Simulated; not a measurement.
A bare Be wire along [0001], 31 atoms a period, off equilibrium:

```xyz
31
Lattice="20.5000 0.0000 0.0000 0.0000 19.0000 0.0000 0.0000 0.0000 3.5700" Properties=species:S:1:pos:R:3 pbc="T T T"
Be     5.7100     9.5000     0.0000
Be     6.8450     7.5341     0.0000
Be     6.8450     8.8447     1.7850
Be     6.8450    11.4659     0.0000
Be     7.9800     5.5682     0.0000
Be     7.9800     6.8788     1.7850
Be     7.9800     9.5000     0.0000
Be     7.9800    10.8106     1.7850
Be     7.9800    13.4318     0.0000
Be     9.1150     7.5341     0.0000
Be     9.1150     8.8447     1.7850
Be     9.1150    11.4659     0.0000
Be     9.1150    12.7765     1.7850
Be    10.2500     5.5682     0.0000
Be    10.2500     6.8788     1.7850
Be    10.2500     9.5000     0.0000
Be    10.2500    10.8106     1.7850
Be    10.2500    13.4318     0.0000
Be    11.3850     7.5341     0.0000
Be    11.3850     8.8447     1.7850
Be    11.3850    11.4659     0.0000
Be    11.3850    12.7765     1.7850
Be    12.5200     5.5682     0.0000
Be    12.5200     6.8788     1.7850
Be    12.5200     9.5000     0.0000
Be    12.5200    10.8106     1.7850
Be    12.5200    13.4318     0.0000
Be    13.6550     7.5341     0.0000
Be    13.6550     8.8447     1.7850
Be    13.6550    11.4659     0.0000
Be    14.7900     9.5000     0.0000
```

Level of theory: PBE (plane waves to 420 eV, PAW). Mesh 1×1×18. No spin polarisation. One-dimensional cell, images about 11 Å apart. An idealised model, cut from the bulk lattice. Fermi–Dirac width 0.05 eV.

**Question.** What forces act on the atoms (eV/Å, in the order given)?

**Answer.** 
| atom | Fx | Fy | Fz |
|---|---|---|---|
| Be1 | 1.183 | 0.192 | 0.000 |
| Be2 | 0.171 | 0.099 | 0.000 |
| Be3 | -0.190 | 0.369 | 0.000 |
| Be4 | 0.142 | -0.082 | 0.000 |
| Be5 | 0.758 | 0.928 | 0.000 |
| Be6 | 0.225 | -0.349 | 0.000 |
| Be7 | -0.343 | 0.224 | 0.000 |
| Be8 | -0.046 | 0.027 | 0.000 |
| Be9 | 0.424 | -1.121 | 0.000 |
| Be10 | 0.022 | -0.408 | 0.000 |
| Be11 | -0.312 | -0.180 | 0.000 |
| Be12 | -0.365 | 0.185 | 0.000 |
| Be13 | -0.414 | -0.021 | 0.000 |
| Be14 | 0.000 | 0.164 | 0.000 |
| Be15 | 0.000 | -0.053 | 0.000 |
| Be16 | 0.000 | 0.000 | 0.000 |
| Be17 | 0.000 | 0.361 | 0.000 |
| Be18 | 0.000 | -0.197 | 0.000 |
| Be19 | -0.022 | -0.408 | 0.000 |
| Be20 | 0.312 | -0.180 | 0.000 |
| Be21 | 0.365 | 0.185 | 0.000 |
| Be22 | 0.414 | -0.021 | 0.000 |
| Be23 | -0.758 | 0.928 | 0.000 |
| Be24 | -0.225 | -0.349 | 0.000 |
| Be25 | 0.343 | 0.224 | 0.000 |
| Be26 | 0.046 | 0.027 | 0.000 |
| Be27 | -0.424 | -1.121 | 0.000 |
| Be28 | -0.171 | 0.099 | 0.000 |
| Be29 | 0.190 | 0.369 | 0.000 |
| Be30 | -0.142 | -0.082 | 0.000 |
| Be31 | -1.183 | 0.192 | 0.000 |
